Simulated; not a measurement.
How the c axis length of ZnS (P3m1, No. 156, 28 atoms in the cell; start mp-556161; a measured phase of this formula has another space group) moves with the method

No measured value is used here.

Question: Put these levels in order of the c axis length that they give for ZnS (P3m1, No. 156, 28 atoms in the cell; start mp-556161; a measured phase of this formula has another space group), smallest first: LDA, PBE, r²SCAN.

Answer: LDA (42.863 Å), r²SCAN (43.604 Å), PBE (44.043 Å)

PBE: the relaxation could not lower the start's symmetry, so the cell can be a saddle point above a distorted one. Cutoffs differ between the levels. The program's density-functional and Hartree–Fock values are scalar-relativistic unless marked +SOC, with PAW data made under PBE.

A start named mp-… is a Materials Project structure, which need not be a measured phase.
